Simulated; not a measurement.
Al₂O₃ (R-3c), PBEsol, rigid bands: N_v = 4.99e20 cm⁻³ at 300 K and a hole conductivity mass of 4.48 mₑ along y (a = (2.39, 1.38, 4.34) Å; b = (-2.39, 1.38, 4.34) Å; c = (0.00, -2.76, 4.34) Å).

### Question
For 1e17 holes per cm³ at 300 K, place the Fermi level, estimate the Seebeck coefficient of a parabolic band with constant τ, and give mobility and conductivity for τ = 5 fs.

### Answer
The level lies k_BT ln(N_v/p) = 0.220 eV above the valence-band maximum. S ≈ +(k_B/e)[ln(N_v/p) + 5/2] = 949 μV/K, against 969 μV/K from the full bands (mean over directions). μ = eτ/m = 1.96 cm²/(V·s) and σ = peμ = 0.0315 S/cm. τ is assumed, not computed.

Band transport and this doping are assumed; polarons and phonon drag are left out. Spin-orbit coupling is left out; where it splits the top of the valence band, N_v and the p-type Seebeck coefficient come out somewhat high without it.
